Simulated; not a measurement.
# MoS2: thickness series

The parent structure is MoS₂ in the 2H-MoS2 type structure (space group P6_3/mmc, No. 194; layered, stacked along the Cartesian z axis).

```
MoS2
1.0
    3.10899     0.00000     0.00000
   -1.55449     2.69246     0.00000
    0.00000     0.00000    11.70884
Mo S
2 4
Direct
  0.33333   0.66667   0.25000
  0.66667   0.33333   0.75000
  0.33333   0.66667   0.61649
  0.66667   0.33333   0.11649
  0.66667   0.33333   0.38351
  0.33333   0.66667   0.88351
```

Free-standing slabs (3 atom(s) a layer) normal to the stacking axis with 15 Å of vacuum; in-plane cell relaxed.

Level of theory: PBEsol-D3(BJ), PAW, cutoff 420 eV, no SOC.

Notes on the quantities. hole mass: in plane; excess energy per area of both faces: slab less bulk energy over the cell's area: twice a surface energy.

```csv
case,hole mass,excess energy per area of both faces,gap character,shortest interatomic distance
base,–,–,–,2.380 Å
1 layer,___,___,direct at K,2.384 Å
2 layers,0.83 mₑ (at Γ),0.87 J/m²,"indirect, Γ → K–Γ (44 % along)",2.382 Å
3 layers,___,0.88 J/m²,"indirect, Γ → K–Γ (halfway, at a point of the k-mesh)",2.381 Å
```

Problem. What belongs in the blanks?

Solution. 
- 1 layer, hole mass: 0.57 mₑ (at K)
- 1 layer, excess energy per area of both faces: 0.84 J/m²
- 3 layers, hole mass: 0.62 mₑ (at Γ)

The excess energy carries the mismatch between the slab's and the bulk's meshes. Effective masses come from finite differences of ±0.01 Å⁻¹. Stability against distortions was not tested. Labels are those of the standard path for the cell's own space group.
